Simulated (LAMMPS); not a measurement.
MD from the melt across the composition of CdTe (zinc blende) with a share x of Cd sites Hg; each row has its own temperature.

All values are model results, not measurements: classical MD, pair style sw, file CdTeZnSeHgS0.sw, run in LAMMPS.

```json
[
 {"x": "0.25", "volume": "39.00 ± 0.03 Å³/atom", "state": "liquid", "enthalpy": "-1.1168 ± 0.0007 eV/atom", "self-diffusion coefficient of Cd (not corrected for cell size)": "(1.123 ± 0.005) × 10^-4 cm²/s", "T (K)": "1750"},
 {"x": "0.5", "volume": "38.82 ± 0.04 Å³/atom", "state": "liquid", "enthalpy": "-1.0539 ± 0.0009 eV/atom", "self-diffusion coefficient of Cd (not corrected for cell size)": "(9.1 ± 0.3) × 10^-5 cm²/s", "T (K)": "1610"},
 {"x": "0.75", "volume": "38.9 ± 0.1 Å³/atom", "state": "liquid", "enthalpy": "-0.989 ± 0.001 eV/atom", "self-diffusion coefficient of Cd (not corrected for cell size)": "(7.7 ± 0.1) × 10^-5 cm²/s", "T (K)": "1470"}
]
```

Caution: a run this short can hold a crystal over, or a liquid under, the potential's own melting point, which these runs don't give.

Caution: the real (Cd,Hg)Te alloys melt over a range of temperatures, with a solid richer in Cd than the liquid, and lose mercury when open.

States go by the mean squared displacement: a species diffuses where it passes 1.5 Å², still rises and gives D over 1e-6 cm²/s; a crystal has left its structure where atoms lie 0.35 Å off their sites on average or a cubic box changes its shape by 3 %, or the axial ratios of another lie 8 % off the starting cell's, which the potential's own relaxation can also do.

Errors of D are the spread over four groups of atoms in one short run; a floor of about 5 %, a picked value, is safer.

Uncertainties are statistical and leave out the potential's own error.
